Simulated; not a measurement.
An unnamed-code run: PtSe2 with a change (two layers a cell, second shifted by a/√3 one way, start P-3m1); PBE-D3(BJ)/PAW in the unnamed code, no spin-orbit coupling.

Input:

Unnamed-code input:
```yaml
crystal:
  lattice:
    - [3.7103183108, 0, 0]
    - [-1.8551591554, 3.2132299132, 0]
    - [0, 0, 11.6754987586]
  atoms:
    - { symbol: Se, position: [0.3333333333, 0.6666666667, 0.1241609565] }
    - { symbol: Pt, position: [0.6666666667, 0.3333333333, 0.2370522816] }
    - { symbol: Se, position: [0, 0, 0.3503370752] }
    - { symbol: Se, position: [0, 0, 0.6496629248] }
    - { symbol: Pt, position: [0.3333333333, 0.6666666667, 0.7629477184] }
    - { symbol: Se, position: [0.6666666667, 0.3333333333, 0.8758390435] }
basis: { ecutwfc: 420, ecutrho_ratio: 4, xc_grid: 2, fft_grid_basis: typed }
kpoints: { mp_grid: { grid: [14, 14, 4] } }
hamiltonian:
  xc: pbe
  dispersion: d3bj
  pseudopotentials: { kind: paw }
scf: { occupations: { method: fermi_dirac, width: 0.05 }, convergence: { dr2_threshold: 0.0000000006 } }
output: { forces: true, stress: true }
checkpoint: { write: state.ck, write_every: 1000 }
```

Output:

```
Pseudopotentials: kind: paw
Pseudopotential: Se, paw, valence charge 16
Pseudopotential: Pt, paw, valence charge 18
Functional definition: PBE
Crystal: 6 atoms, lattice volume = 139.197 Å³
Basis set: ecut = 420 eV, 2751 PW (Γ), exchange–correlation on 50×50×160 points (8 copies of the dense FFT grid, shifted against one another)
Bands: 57, of which v1, the nominal top of the filled ones, is band 50 counted from 1 (49 counted from 0)
Symmetry: 12 space group operations
Space group: P-3m1 (ITA 164), of the structure as read, at distance tolerance 5.2e-5 Å
k-points: 88 of 784
Initial density: superposition of atomic densities (neutral atoms: chi_scale 0, normalization atom), corrected by the library's trained network
Initial wavefunctions: pseudopotential atomic-orbital guess
Eigensolver: davidson
Functional: x = pbe(κ = 0.804, μ = 0.2195149727645171), c = pbe(β = 0.06672455060314922)
SCF iter   1: F=—  HF=-46927.075213 eV  |F-HF|=—  |Δ(HF+E_count)|=         —  Δρ=2.60e-3  dr2=7.24e-3  ethr=1.77e-3  ⟨swp⟩=6.2  Hψ=17637  notcnv=0
all-band conjugate gradients solve this SCF's bands
preconditioner: auto → Resta (q_TF=auto, 2.582 Å⁻¹)
SCF iter   2: F=—  HF=-46927.076114 eV  |F-HF|=—  |Δ(HF+E_count)|=   9.01e-4  Δρ=1.25e-3  dr2=2.97e-3  ethr=7.24e-6  ⟨swp⟩=2.0  Hψ=7865  notcnv=0  defer=1
SCF iter   3: F=—  HF=-46927.076331 eV  |F-HF|=—  |Δ(HF+E_count)|=   2.18e-4  Δρ=6.66e-4  dr2=9.72e-4  ethr=2.97e-6  ⟨swp⟩=1.5  Hψ=5088  notcnv=0  defer=1
SCF iter   4: F=—  HF=-46927.076497 eV  |F-HF|=—  |Δ(HF+E_count)|=   1.66e-4  Δρ=1.89e-4  dr2=1.06e-4  ethr=9.72e-7  ⟨swp⟩=2.0  Hψ=6875  notcnv=0  defer=1
SCF iter   5: F=—  HF=-46927.076549 eV  |F-HF|=—  |Δ(HF+E_count)|=   5.21e-5  Δρ=1.29e-4  dr2=1.18e-4  ethr=1.06e-7  ⟨swp⟩=2.2  Hψ=7153  notcnv=0  defer=1
SCF iter   6: F=—  HF=-46927.076564 eV  |F-HF|=—  |Δ(HF+E_count)|=   1.43e-5  Δρ=4.05e-5  dr2=8.08e-6  ethr=1.06e-7  ⟨swp⟩=1.9  Hψ=5622  notcnv=0  defer=1
SCF iter   7: F=—  HF=-46927.076513 eV  |F-HF|=—  |Δ(HF+E_count)|=   5.07e-5  Δρ=1.36e-5  dr2=5.02e-7  ethr=8.08e-9  ⟨swp⟩=2.0  Hψ=8665  notcnv=0  defer=1
SCF iter   8: F=—  HF=-46927.076514 eV  |F-HF|=—  |Δ(HF+E_count)|=   7.28e-7  Δρ=5.83e-6  dr2=6.15e-8  ethr=5.02e-10  ⟨swp⟩=2.0  Hψ=8665  notcnv=0  defer=1
SCF iter   9: F=—  HF=-46927.076514 eV  |F-HF|=—  |Δ(HF+E_count)|=   1.88e-7  Δρ=1.48e-6  dr2=7.53e-9  ethr=6.15e-11  ⟨swp⟩=2.2  Hψ=8002  notcnv=0  defer=1
SCF iter  10: F=—  HF=-46927.076514 eV  |F-HF|=—  |Δ(HF+E_count)|=   1.01e-8  Δρ=4.53e-7  dr2=5.26e-10  ethr=1.00e-12  ⟨swp⟩=3.0  Hψ=20739  notcnv=0
SCF iter  11: F=-46927.076514 eV  HF=-46927.076514 eV  |F-HF|=1.02e-10  |Δ(HF+E_count)|=  2.55e-10  Δρ=2.32e-7  dr2=1.73e-10  ethr=1.00e-12  ⟨swp⟩=4.0  Hψ=17401  notcnv=0
SCF 1 converged in 11 iterations: F = -46927.076514 eV  dr2 = 1.73e-10
SCF converged after 11 iterations
Free energy (F): -46927.076514 eV
Harris-Foulkes:  -46927.076514 eV  (|F-HF|=1.02e-10)
Internal energy: -46927.075577 eV  (E = F + TS)
E sigma→0 (E₀):  -46927.076045 eV
Entropy (-TS):   -0.000937 eV (-0.156 meV/atom)
Fermi energy:    10.871340 eV
--- Per-component energies (eV) ---
  E_band       = -2131.986557
  E_kinetic    = 1748.198076
  E_local      = -16128.381684  (includes V_loc(G=0)·N_el)
  E_nonlocal   = -1981.617420
  E_hartree    = 7467.170880
  E_xc         = -940.518978
  E_vxc        = -998.573398  (∫ρ·V_xc dr)
  E_paw        = -26555.405120  (= ΣΔE_a)
  E_vpaw       = 294.048382  (= ΣTr[D̂ρ^β])
  E_aug_tail   = -0.001979  (compensation charges beyond the density's cutoff)
  E_ewald      = -10534.037714
  E_disp       = -2.481638  (pairwise vdW)
  E_smearing   = -0.000937  (= −TS)
  E_closure    = -0.000000  (closes the sum)
  Σ components = -46927.076514   (vs F -46927.076514, Δ=0.00e0)
  [band-id]    e_kinetic+e_local+e_nonlocal+2·e_hartree+e_vxc+e_vpaw+e_augmentation_tail = -2131.986263   (vs E_band -2131.986557, Δ=2.94e-4)
--- Forces (eV/Å), atoms counted from 1 ---
  atom   1  Se     0.00000000    -0.00000000     0.00010637
  atom   2  Pt     0.00000000    -0.00000000     0.00030920
  atom   3  Se    -0.00000000     0.00000000     0.00042105
  atom   4  Se     0.00000000    -0.00000000    -0.00042105
  atom   5  Pt    -0.00000000     0.00000000    -0.00030920
  atom   6  Se    -0.00000000     0.00000000    -0.00010637
  max |Σ_I F_I| component: 2.31e-18 eV/Å
--- Stress (GPa, compression-positive) ---
       -0.009791      -0.000000      -0.000000
       -0.000000      -0.009791       0.000000
       -0.000000       0.000000      -0.001392
  P = ⅓ Tr σ = -0.0070 GPa (-0.070 kbar)
  The stress holds the Pulay correction. Without it, at fixed plane waves, as pw.x and ABINIT print it: P = -0.0349 GPa
  The stress includes an estimate of the error left by incomplete SCF convergence (largest component -0.0001 GPa).
--- Band table ---
  band table: none
```

Spin-orbit coupling, missing from the scalar runs, can matter with Pt. Whether these cells are dynamically stable was not tested. The cell was made from PtSe$_{2}$ in the CdI2 type structure (space group P-3m1, No. 164; layered) by this change: the layers are restacked (two layers a cell, second shifted by a/√3 one way, start P-3m1; a/√3 is a third of the long diagonal of a hexagonal layer's cell, and shifts in brackets are in units of the in-plane vectors) and relaxed.
